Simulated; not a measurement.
**TiPbO3: pressure series**

Consider TiPbO3 in the cubic perovskite structure (space group Pm-3m, No. 221; a = 3.935 Å).

Cell and atoms are relaxed at each pressure.

Level of theory: r2SCAN (plane waves to 500 eV, PAW, no spin-orbit coupling).

Notes on the quantities. enthalpy: H = E + PV relative to the base's energy.

```
change       width of the top valence band       enthalpy  shortest interatomic distance
-----------  -----------------------------  -------------  -----------------------------
base                               1.31 eV              –                        1.968 Å
P = −2 GPa                         1.28 eV  -0.15 eV/atom                        1.975 Å
P = −1 GPa                         1.30 eV  -0.08 eV/atom                        1.971 Å
P = 1.8 GPa                        1.34 eV  +0.14 eV/atom                        1.962 Å
P = 4.2 GPa                        1.38 eV  +0.32 eV/atom                        1.954 Å
P = 9 GPa                          1.46 eV  +0.67 eV/atom                        1.940 Å
P = 18 GPa                         1.60 eV  +1.31 eV/atom                        1.917 Å
P = 30 GPa                         1.77 eV  +2.14 eV/atom                        1.891 Å
P = 45 GPa                         1.95 eV  +3.13 eV/atom                        1.863 Å
P = 60 GPa                         2.12 eV  +4.08 eV/atom                        1.840 Å
```

With Pb present, leaving out spin-orbit coupling can shift gaps and masses markedly. Relaxations can't break the symmetry they start with, and stability was not tested. At ambient conditions the real material (PbTiO3) is a tetragonal ferroelectric; the cubic structure held here is its high-temperature phase. At the high pressures it may take yet other structures. Run without spin polarisation: TiPbO3.

The program is a quantum-chemistry and plane-wave code.
